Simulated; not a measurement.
Ru-slab (2×2) on HfN(111), Hf-ended-slab (√3×√3), started at parallel, shifted by (1/3,2/3) (layers strained to one cell); the local minimum reached from a spacing of 2.7 Å, and another start can end elsewhere

The numbers are results of PBE+D3(BJ) (plane waves to 420 eV, PAW), not measurements. Scalar-relativistic, without spin–orbit coupling; the runs are not spin-polarised. Its k-point mesh 7×7×1, Fermi–Dirac width 0.05 eV. A dipole correction is on.

| Quantity | Value |
|---|---|
| gap between facing atomic planes | 2.30 Å |
| step of the vacuum level across the stack (top less bottom) | +0.46 eV |
| interaction energy of the frozen layers | -400.0 meV/Å² |
| interaction energy without the D3 term at this geometry | -316.6 meV/Å² |
| work functions of the lower and upper faces | 4.48 and 4.95 eV |

```
CELL_PARAMETERS angstrom
      5.49537     0.00000     0.00000
     -2.74769     4.75913     0.00000
      0.00000     0.00000    34.97200
ATOMIC_POSITIONS crystal
  Hf 0.33324 0.33325 0.26324
  Hf 0.66675 0.00000 0.26324
  Hf 0.00000 0.66676 0.26324
  N  0.33330 0.99998 0.30055
  N  0.66668 0.66670 0.30055
  N  0.00002 0.33332 0.30055
  Hf 0.00000 0.00000 0.33637
  Hf 0.33333 0.66667 0.33641
  Hf 0.66667 0.33333 0.33633
  N  0.33332 0.33391 0.37496
  N  0.66609 0.99941 0.37496
  N  0.00059 0.66668 0.37496
  Hf 0.33366 0.00162 0.41372
  Hf 0.66796 0.66634 0.41372
  Hf 0.99838 0.33204 0.41372
  N  0.00000 0.00000 0.44998
  N  0.33333 0.66667 0.44829
  N  0.66667 0.33333 0.44984
  Hf 0.33430 0.34153 0.48734
  Hf 0.65847 0.99277 0.48734
  Hf 0.00723 0.66570 0.48734
  Ru 0.33333 0.66667 0.55328
  Ru 0.32706 0.13384 0.55316
  Ru 0.80678 0.67294 0.55316
  Ru 0.86616 0.19322 0.55316
  Ru 0.49659 0.49343 0.61416
  Ru 0.50657 0.00316 0.61416
  Ru 0.99684 0.50341 0.61416
  Ru 0.00000 0.00000 0.61422
  Ru 0.33333 0.66667 0.67365
  Ru 0.33333 0.16667 0.67418
  Ru 0.83333 0.66667 0.67418
  Ru 0.83333 0.16667 0.67418
  Ru 0.50000 0.50000 0.73238
  Ru 0.50000 0.00000 0.73238
  Ru 0.00000 0.50000 0.73238
  Ru 0.00000 0.00000 0.73241
```
